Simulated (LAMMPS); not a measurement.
System: hot disordered C (made from a diamond-structure crystal), 512 atoms, cooled from 5500 K to 300 K at 5e+13 K/s, at a fixed density of 2.0 g/cm³.

Computed with classical MD, pair style tersoff, file SiC_Erhart-Albe.tersoff; code LAMMPS.

```json
{
  "state_found": "glass",
  "density": "2.00 g/cm³ (one sample)",
  "volume_per_atom": "9.97 Å³ (one sample)",
  "total energy per atom (potential plus kinetic, no pressure-volume term)": "-6.956 eV (one sample)",
  "pressure_at_the_imposed_density": "-10.7 GPa",
  "first peak of g(r)": "1.50 Å, height 8.2",
  "coordination_number": "3.00 (counted to 1.98 Å)",
  "most common C-C-C angle": "in the 3° bin centred on 118.5° (mean of all 118°)",
  "glass transition from the energy curve (two-line fit)": "about 3940 K",
  "energy above the crystal at 0 K": "0.339 eV/atom",
  "cost": "roughly 6 core-minutes"
}
```

Potential: file SiC_Erhart-Albe.tersoff of the LAMMPS distribution; its header cites Erhart and Albe, Phys Rev B, 71, 035211 (2005).

Caution: the crystal lost its order only once it was widened to this density. Caution: at ambient pressure real C sublimes or decomposes before or as it melts, so this liquid is the model's.

| q (1/Å) | number structure factor |
|---|---|
| 0.7800 | 0.316 |
| 0.9800 | 0.382 |
| 1.180 | 0.484 |
| 1.380 | 0.618 |
| 1.580 | 0.756 |
| 1.780 | 0.863 |
| 1.980 | 0.927 |
| 2.180 | 0.956 |
| 2.380 | 0.952 |
| 2.580 | 0.912 |
| 2.780 | 0.847 |
| 2.980 | 0.776 |
| 3.180 | 0.714 |
| 3.380 | 0.662 |
| 3.580 | 0.621 |
| 3.780 | 0.601 |
| 3.980 | 0.619 |
| 4.180 | 0.691 |
| 4.380 | 0.822 |
| 4.580 | 1.01 |
| 4.780 | 1.23 |
| 4.980 | 1.46 |
| 5.180 | 1.61 |
| 5.380 | 1.65 |
| 5.580 | 1.54 |
| 5.780 | 1.34 |
| 5.980 | 1.09 |
| 6.180 | 0.886 |
| 6.380 | 0.744 |
| 6.580 | 0.673 |
| 6.780 | 0.659 |
| 6.980 | 0.682 |
| 7.180 | 0.732 |
| 7.380 | 0.804 |
| 7.580 | 0.893 |
| 7.780 | 0.980 |
| 7.980 | 1.05 |
| 8.180 | 1.08 |
| 8.380 | 1.08 |
| 8.580 | 1.07 |
| 8.780 | 1.05 |
| 8.980 | 1.03 |
| 9.180 | 1.04 |
| 9.380 | 1.06 |
| 9.580 | 1.11 |
| 9.780 | 1.16 |
| 9.980 | 1.18 |
| 10.18 | 1.16 |
| 10.38 | 1.10 |
| 10.58 | 1.02 |
| 10.78 | 0.936 |
| 10.98 | 0.862 |
| 11.18 | 0.814 |
| 11.38 | 0.796 |
| 11.58 | 0.806 |
| 11.78 | 0.837 |

```csv
T (K),potential energy (eV/atom)
5413,-6.0149
5240,-6.0725
5067,-6.1443
4893,-6.1908
4720,-6.2476
4547,-6.3074
4373,-6.3508
4200,-6.4018
4027,-6.4282
3853,-6.4627
3680,-6.4961
3507,-6.5445
3333,-6.5642
3160,-6.5943
2987,-6.6317
2813,-6.6510
2640,-6.6725
2467,-6.6970
2293,-6.7177
2120,-6.7503
1947,-6.7744
1773,-6.7946
1600,-6.8183
1427,-6.8400
1253,-6.8642
1080,-6.8907
906.7,-6.9147
733.3,-6.9373
560.0,-6.9605
386.7,-6.9830
```
